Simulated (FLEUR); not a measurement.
FLEUR run on Bi (R-3m, 2 atoms in the cell): self-consistent single point.

Computed with FLEUR with PBEsol, all-electron FLAPW (FLEUR), scalar-relativistic valence.

```
CELL_PARAMETERS angstrom
      4.14499    -2.26363     0.00000
      4.14499     2.26363     0.00000
      2.90880     0.00000     3.72073
ATOMIC_POSITIONS crystal
  Bi 0.23824 0.23824 0.23824
  Bi 0.76600 0.76600 0.76600
```

Reference input (self-consistent single point, DFT, PBEsol, all-electron FLAPW (FLEUR), scalar-relativistic valence): Kmax = 3.8 1/bohr; GmaxXC = 15.2 1/bohr; xcFunctional = PBEs; jspins = 1; l_soc = F; mode = hist; fermiSmearingEnergy = 0.00367493 Htr; mesh (inpgen div1-3) = 3 3 3; inpgen gamma flag = false; Gmax = 15.2 1/bohr; numbands = 0; maxIterBroyd = 40. This run's input differs from it in these lines:

```diff
@@ -62,2 +62,5 @@
          <lo type="SCLO" l="2" n="5" eDeriv="0"/>
+         <lo type="SCLO" l="0" n="6" eDeriv="2"/>
+         <lo type="SCLO" l="1" n="6" eDeriv="2"/>
+         <lo type="SCLO" l="3" n="5" eDeriv="2"/>
       </species>
```

Output (repeated stretches shortened):

```
 Iteration:     1   Distance:       5.79275602 me/bohr^3
 Iteration:     2   Distance:       5.42695365 me/bohr^3
 Iteration:     3   Distance:       1.42378836 me/bohr^3
 Iteration:     4   Distance:       0.19179472 me/bohr^3
 Iteration:     5   Distance:       0.18025757 me/bohr^3
   [... 4 lines left out ...]
 Iteration:    10   Distance:       0.00058939 me/bohr^3
 Iteration:    11   Distance:       0.00016143 me/bohr^3
 Iteration:    12   Distance:       0.00001074 me/bohr^3
 Iteration:    13   Distance:       0.00000847 me/bohr^3
 Reset of history
 Run finished successfully
 Stop message:
   Structural relaxation: new displacements generated

[file out, last iteration]
             iter=     14
[...]
          total density-effective poten   -7.7212516925E+04
          total charge density-energy d   -7.8591549168E+02
 Updated energy parameters for spin:           1
[...]
 fermi energy and band-weighting factors:

[...]
FERMIE:
          first approx. to ef    (T=0)  :   0.226090 htr   (energy of the highest occ. eigenvalue)
          number of occ. states  (T=0)  :         90
          first approx. to seigv (T=0)  : -10.978498 htr
          sum of weights of occ. states :  15.000000
          sum of semicore charge        :   0.000000 e
FERHIS:  Fermi-Energy by histogram:
          bandgap                     :   0.047501 htr
   [... lines left out ...]
          charge neutrality (T=0)     :   0.000000    (zero if the highest occ. eigenvalue is "entirely" occupied)
     EF_NEWTON:  Adjust Fermi-Energy by Newton-Method.
 Direct bandgap for spin            1 :    4.9127003801441527E-002  Htr
   [... lines left out ...]
 ---->    (input%tkb*entropy) TS=              0.0000440950 htr
 ---->    free energy=                    -43151.6827708301 htr
      extrapolation for T->0
 ---->    total electron energy=          -43151.6827487826 htr
 ***** TOTAL FORCES ON ATOMS *****
 TOTAL FORCE FOR ATOM TYPE=  1  X=  4.997   Y=  0.000   Z=  1.660
                       FX_TOT=-0.003430 FY_TOT= 0.000000 FZ_TOT=-0.001140
```

The run converged in 13 iterations. FLEUR gives forces in its relaxation mode, with a further iteration, so its stop message speaks of a relaxation. Against the reference run the free energy goes down by 3.4 meV/atom, the largest force moves little (0.182 to 0.186 eV/Å) and the gap on the mesh hardly changes (1.301 to 1.293 eV). That gap is an artefact of the coarse 3 × 3 × 3 mesh, which misses the band edges: bismuth is a semimetal.

The starting cell has typed, rounded lattice constants, without a prior relaxation at this level. Its lattice was rescaled by up to half a per cent. One atom was moved a little off its site on purpose. Spin-orbit coupling is off. Values depend on the basis (sphere radii, cutoffs, local orbitals), which need not be converged.
